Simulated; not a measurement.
## HgF2, response to strain

Start from HgF₂ in the fluorite structure (space group Fm-3m, No. 225).

```yaml
crystal:
  lattice:
    - [0.00000, 2.76938, 2.76938]
    - [2.76938, 0.00000, 2.76938]
    - [2.76938, 2.76938, 0.00000]
  atoms:
    - { symbol: Hg, position: [0.00000, 0.00000, 0.00000] }
    - { symbol: F, position: [0.25000, 0.25000, 0.25000] }
    - { symbol: F, position: [0.75000, 0.75000, 0.75000] }
```

Cartesian axes are those of the cell as printed.

Strains are applied to the cell and any free atomic positions relax.

Calculations: plane-wave PAW DFT at the PBEsol level (unnamed code 420 eV), scalar-relativistic without spin-orbit coupling.

Notes on the quantities. energy relative to the base: free energy F.

```csv
uniaxial strain ε_zz (%),energy relative to the base (meV/atom)
0,0.0
0.5,0.1
1,?
1.5,1.5
2,2.6
2.5,4.1
3,5.8
```

### Question
Fit ΔE = Aε² + Bε³ (ε in %) to the rows shown and predict the withheld row.

### Answer
Least squares on the printed values gives A = 0.677 and B = -0.010 meV/atom (largest residual 0.1 meV/atom); this predicts 0.7 meV/atom, and the run gives 0.6 meV/atom, in agreement.

Stability against distortions was not tested.
